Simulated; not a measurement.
An armchair WS2 nanoribbon, N = 8, bare edges, off equilibrium:

```yaml
crystal:
  lattice:
    - [22.50000, 0.00000, 0.00000]
    - [0.00000, 14.50000, 0.00000]
    - [0.00000, 0.00000, 5.50792]
  atoms:
    - { symbol: S, position: [0.25267, 0.39264, 0.66667] }
    - { symbol: W, position: [0.25267, 0.50000, 0.33333] }
    - { symbol: S, position: [0.25267, 0.60736, 0.66667] }
    - { symbol: S, position: [0.32333, 0.39264, 0.16667] }
    - { symbol: W, position: [0.32333, 0.50000, 0.83333] }
    - { symbol: S, position: [0.32333, 0.60736, 0.16667] }
    - { symbol: S, position: [0.39400, 0.39264, 0.66667] }
    - { symbol: W, position: [0.39400, 0.50000, 0.33333] }
    - { symbol: S, position: [0.39400, 0.60736, 0.66667] }
    - { symbol: S, position: [0.46467, 0.39264, 0.16667] }
    - { symbol: W, position: [0.46467, 0.50000, 0.83333] }
    - { symbol: S, position: [0.46467, 0.60736, 0.16667] }
    - { symbol: S, position: [0.53533, 0.39264, 0.66667] }
    - { symbol: W, position: [0.53533, 0.50000, 0.33333] }
    - { symbol: S, position: [0.53533, 0.60736, 0.66667] }
    - { symbol: S, position: [0.60600, 0.39264, 0.16667] }
    - { symbol: W, position: [0.60600, 0.50000, 0.83333] }
    - { symbol: S, position: [0.60600, 0.60736, 0.16667] }
    - { symbol: S, position: [0.67667, 0.39264, 0.66667] }
    - { symbol: W, position: [0.67667, 0.50000, 0.33333] }
    - { symbol: S, position: [0.67667, 0.60736, 0.66667] }
    - { symbol: S, position: [0.74733, 0.39264, 0.16667] }
    - { symbol: W, position: [0.74733, 0.50000, 0.83333] }
    - { symbol: S, position: [0.74733, 0.60736, 0.16667] }
```

Computed with PBE (plane waves to 420 eV, PAW). Mesh 1×1×6. No spin polarisation, so a magnetic state wasn't tested. It repeats along c; a and b span vacuum. An idealised model, cut from the flat sheet. Values not marked SOC lack spin–orbit coupling. Fermi–Dirac width 0.02 eV.

Q: What forces act on the atoms (eV/Å, in the order given)?

A: 
| atom | Fx | Fy | Fz |
|---|---|---|---|
| S1 | -0.627 | 0.467 | -1.040 |
| W2 | 2.294 | 0.000 | 1.951 |
| S3 | -0.627 | -0.467 | -1.040 |
| S4 | -0.573 | -0.098 | -0.164 |
| W5 | -0.470 | 0.000 | 0.631 |
| S6 | -0.573 | 0.098 | -0.164 |
| S7 | 0.065 | -0.335 | -0.007 |
| W8 | 0.126 | 0.000 | -0.185 |
| S9 | 0.065 | 0.335 | -0.007 |
| S10 | -0.050 | -0.354 | 0.044 |
| W11 | 0.113 | 0.000 | -0.066 |
| S12 | -0.050 | 0.354 | 0.044 |
| S13 | 0.050 | -0.354 | 0.044 |
| W14 | -0.113 | 0.000 | -0.066 |
| S15 | 0.050 | 0.354 | 0.044 |
| S16 | -0.065 | -0.335 | -0.007 |
| W17 | -0.126 | 0.000 | -0.185 |
| S18 | -0.065 | 0.335 | -0.007 |
| S19 | 0.573 | -0.098 | -0.164 |
| W20 | 0.470 | 0.000 | 0.631 |
| S21 | 0.573 | 0.098 | -0.164 |
| S22 | 0.627 | 0.467 | -1.040 |
| W23 | -2.294 | 0.000 | 1.951 |
| S24 | 0.627 | -0.467 | -1.040 |
